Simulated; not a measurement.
## SrTiO3: response to strain

Start from SrTiO3 in the cubic perovskite structure (space group Pm-3m, No. 221; a = 3.9365 Å). Axes: x, y, z lie along the cube axes.

Strains are applied to the cell and any free atomic positions relax; under biaxial strain the out-of-plane vector relaxes too; under stress the whole cell relaxes.

Levels (PAW): PBE (420 eV, without spin-orbit coupling); r2SCAN (500 eV, scalar-relativistic without spin-orbit coupling).

The base cell above is that of PBE; each level relaxes its own structures.

```csv
case,"band gap, PBE","band gap, r2SCAN"
"biaxial strain +0.75 %, plane normal [001], relaxed out of plane",1.80 eV,2.22 eV
"biaxial strain +2.56 %, plane normal [001], relaxed out of plane",1.72 eV,2.12 eV
isotropic strain −5.78 %,2.16 eV,___
uniaxial strain ε_yy = +3.01 %,1.73 eV,2.14 eV
uniaxial strain ε_zz = +1.08 %,1.80 eV,2.22 eV
"strain tensor (xx, yy, zz, yz, xz, xy) = (+1.34, −1.70, +0.83, +0.64, −0.08, −0.89) %",1.76 eV,___
"uniaxial stress, 8 GPa compression along x",1.82 eV,___
"strain tensor (xx, yy, zz, yz, xz, xy) = (+0.36, +0.71, +0.48, +0.11, −0.01, +1.24) %",1.75 eV,___
```

Problem. Some entries are withheld; estimate them.

Solution. 
- isotropic strain −5.78 %, band gap, r2SCAN: 2.63 eV
- strain tensor (xx, yy, zz, yz, xz, xy) = (+1.34, −1.70, +0.83, +0.64, −0.08, −0.89) %, band gap, r2SCAN: 2.17 eV
- uniaxial stress, 8 GPa compression along x, band gap, r2SCAN: 2.24 eV
- strain tensor (xx, yy, zz, yz, xz, xy) = (+0.36, +0.71, +0.48, +0.11, −0.01, +1.24) %, band gap, r2SCAN: 2.17 eV

PBE lies below r2SCAN in every row, by about 0.4 eV to 0.47 eV. Near ties aside, they put the cases in the same order.

Stability under load was not tested beyond the relaxation. All final runs are without spin polarisation. Many cubic perovskites are stable only at high temperature; tilts and polar distortions were not tested.
